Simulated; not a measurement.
ZrO₂ (Pbca, No. 61, 24 atoms in the cell; start mp-1190186; a measured phase of this formula has another space group): band gap by level of theory

No measured value is used here.

```tsv
level (code)	value (eV)	cell (Å³/atom)
LDA	3.76	10.89
PBEsol+SOC	3.74 (indirect)	11.14
r²SCAN+SOC	4.32 (indirect)	11.14
r²SCAN+rVV10	4.29	11.22
HSE06	___	11.14
```

Question: What belongs in the gaps?

Answer: 
- HSE06, value (eV): 5.43

Computed values are for a static lattice. Spin–orbit coupling is included only where a level's name says +SOC; with heavier elements it mostly lowers gaps and can invert bands.  Values are at the PBEsol cell; LDA at the level's own relaxed cell; r²SCAN+rVV10 at the level's own relaxed cell. Cutoffs and k meshes differ between the levels. The program's density-functional and Hartree–Fock values are scalar-relativistic unless marked +SOC, with PAW data made under PBE.

A start named mp-… is a Materials Project structure, which need not be a measured phase.
